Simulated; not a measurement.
Base system: GaSe in the beta-GaS type structure (space group P6_3/mmc, No. 194; layered, stacked along the Cartesian z axis).

```xyz
8
Lattice="3.7530 0.0000 0.0000 -1.8765 3.2502 0.0000 0.0000 0.0000 16.1176" Properties=species:S:1:pos:R:3 pbc="T T T"
Ga     0.0000     2.1668     2.8135
Ga     1.8765     1.0834    10.8723
Ga     1.8765     1.0834    13.3042
Ga     0.0000     2.1668     5.2453
Se     0.0000     2.1668     9.7135
Se     1.8765     1.0834     1.6547
Se     1.8765     1.0834     6.4041
Se     0.0000     2.1668    14.4630
```

The values are results of r2SCAN+rVV10 (PAW, scalar-relativistic without spin-orbit coupling), earlier PAW set, not measurements.

Before the change:

```
Property     Value
--------  --------
Pressure  0.00 GPa
```

Now apply this change: every lattice vector is stretched by 3.27 %, atoms relaxed at fixed cell.

### Question
What does the calculation give for the pressure, energy relative to the base and largest internal atomic displacement after the change?

### Answer
The pressure (mean of the normal stresses, compression positive) goes from zero to -2.81 GPa; the energy increases by 24 meV/atom; the largest internal atomic displacement amounts to 0.118 Å.

The cells carry an imposed strain or load. No phonon test of stability was made.
